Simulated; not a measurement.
Start from PbTe in the rock salt structure (space group Fm-3m, No. 225; a = 6.442 Å).

All numbers come from Kohn–Sham DFT with the PBEsol functional, run with PAW and 420 eV plane waves, no spin-orbit coupling, earlier PAW set.

For the base:

| Property | Value |
|---|---|
| Lattice parameter a | 6.442 Å |
| Valley order | L along ⟨111⟩ 0.65 eV; a point along ⟨110⟩, about 0.6 Å⁻¹ from Γ 1.25 eV; a point along ⟨100⟩, about 0.3 Å⁻¹ from Γ 1.71 eV |
| Electron mass | 0.26 mₑ along k, 0.098 mₑ across (at L) |

It is then changed as follows: cell and atoms relaxed at a pressure of 10 GPa.

**Question.** How does this affect the lattice parameter a, valley order and electron mass?

**Answer.** The lattice parameter a falls by 0.327 Å to 6.115 Å; the valley order (the lowest conduction-band minima on the path, energy above the VBM, named in the base's zone) changes from L along ⟨111⟩ 0.65 eV; a point along ⟨110⟩, about 0.6 Å⁻¹ from Γ 1.25 eV; a point along ⟨100⟩, about 0.3 Å⁻¹ from Γ 1.71 eV to L along ⟨111⟩ 0.23 eV; a point along ⟨110⟩, about 0.5 Å⁻¹ from Γ 0.98 eV; a point along ⟨100⟩, about 0.3 Å⁻¹ from Γ 1.51 eV; the electron mass changes from 0.26 mₑ along k, 0.098 mₑ across (at L) to 0.12 mₑ along k, 0.093 mₑ across (at L).

Spin-orbit coupling, missing from the scalar runs, can matter with Pb and Te. The levels and masses belong to the bands next to the band gap. Load acts through the strain it causes; cell and atoms are relaxed under it. Masses are band curvatures over ±0.01 Å⁻¹ around the edge. Along k means along the line from Γ to the band edge. Whether these cells are dynamically stable was not tested. Competing high-pressure phases were not computed.
